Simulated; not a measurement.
Data:

```
CELL_PARAMETERS angstrom
      0.00000     0.00000    -2.74718
     -1.43685     2.03201    -1.37359
      1.43685     2.03201    -1.37359
ATOMIC_POSITIONS crystal
  Pt 0.00000 0.00000 0.00000
```

No spin polarisation.

Method: PBE (plane waves to 420 eV, PAW, scalar-relativistic without spin-orbit coupling), earlier PAW set. Γ-centred 28×28×28 mesh, Fermi–Dirac width 0.1 eV.

Task: Predict the band gap.

Result: Zero.

Task: Estimate the space group.

Result: Immm (No. 71).

Task: What is the computed pressure (mean of the normal stresses, compression positive)?

Result: -5.0 GPa.

A biaxial case was relaxed in a doubled cell and then solved in the primitive one. The cells carry an imposed strain or load. No phonon test of stability was made. The final runs are not spin-polarised. The cell was made from Pt in the fcc (Cu type) structure (space group Fm-3m, No. 225) by this change: biaxial strain +2.32 %, plane normal [110], relaxed out of plane. Pt lies near a magnetic instability that expansion can trigger; it was not tested.

The program is an electronic-structure code.
